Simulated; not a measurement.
The parent structure is InAs in the zinc blende structure (space group F-43m, No. 216; a = 6.1866 Å). Axes: x, y, z lie along the cube axes.

(Cell as relaxed with PBE.)

Levels (PAW, earlier PAW set): PBE (420 eV, no spin-orbit coupling); r2SCAN (500 eV, no spin-orbit coupling).

Each level relaxes its own structure.

```csv
base,PBE,r2SCAN
volume per atom,29.60 Å³,28.49 Å³
lattice parameter a,6.187 Å,6.108 Å
band gap,zero,0.08 eV
```

The change: the symmetric strain tensor [0.0091 -0.0022 -0.0094; -0.0022 0.0031 0.0025; -0.0094 0.0025 0.0145]; the atoms relax in the strained cell.

| quantity | PBE | r2SCAN |
|---|---|---|
| pressure (mean of the normal stresses, compression positive) | -1.2 GPa | (withheld) |
| energy relative to the base (free energy F) | +4.4 meV/atom | (withheld) |
| shortest interatomic distance | 2.695 Å | (withheld) |

### Question
What does r2SCAN give?

### Answer

- pressure (mean of the normal stresses, compression positive), r2SCAN: -1.4 GPa
- energy relative to the base (free energy F), r2SCAN: +4.9 meV/atom
- shortest interatomic distance, r2SCAN: 2.662 Å

PBE's pressure lies 0.2 GPa above r2SCAN's; PBE's energy relative to the base lies 0.5 meV/atom below r2SCAN's; PBE's shortest interatomic distance lies 0.0336 Å above r2SCAN's (1.3 %). Neither level is exact; r2SCAN is the comparison here, not a measurement.

Whether these cells are dynamically stable was not tested. The final runs are not spin-polarised. The zero or small gap of InAs can change with the level of theory.
